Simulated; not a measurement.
**Response to strain in CdSe**

Base system: CdSe in the wurtzite structure (space group P6_3mc, No. 186; a = 4.302 Å, c = 7.021 Å). Axes: x lies along a and z along c of the hexagonal cell.

Strains are applied to the cell and any free atomic positions relax; under stress the whole cell relaxes.

Level of theory: PBEsol, PAW, 420 eV (no SOC), earlier PAW set.

Notes on the quantities. energy relative to the base: free energy F; pressure: mean of the normal stresses, compression positive.

```tsv
variant	energy relative to the base	band gap	pressure	shortest interatomic distance
base	0 meV/atom	0.54 eV	0.0 kbar	2.633 Å
isotropic strain −4.45 %	+96 meV/atom	0.82 eV	97.5 kbar	2.516 Å
isotropic strain −2.84 %	+37 meV/atom	0.72 eV	54.9 kbar	2.558 Å
uniaxial strain ε_yy = −1.08 %	+0.8 meV/atom	0.53 eV	5.7 kbar	2.621 Å
uniaxial strain ε_zz = +0.80 %	+0.5 meV/atom	0.51 eV	-4.1 kbar	2.639 Å
tensor shear ε_xy = −1.35 %	+0.9 meV/atom	0.49 eV	-0.1 kbar	2.629 Å
tensor shear ε_xy = −2.92 %	+4.3 meV/atom	0.42 eV	-0.5 kbar	2.626 Å
uniaxial stress, 8 GPa compression along z	+145 meV/atom	zero	–	2.699 Å
tensor shear ε_xz = −0.31 %	0.0 meV/atom	0.54 eV	0.0 kbar	2.632 Å
```

The mesh was chosen for an insulator and is coarse for the gapless case. Stability under load was not tested beyond the relaxation. The final runs are not spin-polarised. Under uniaxial stress, 8 GPa compression along z atoms moved by over 0.3 Å (layers or molecules slid or turned), so the response is not a plain elastic one. Under uniaxial stress, 8 GPa compression along z the cell changed shape so far that it is another structure. A zero or small gap of CdSe under uniaxial stress, 8 GPa compression along z can be the functional's error rather than a property of the material.
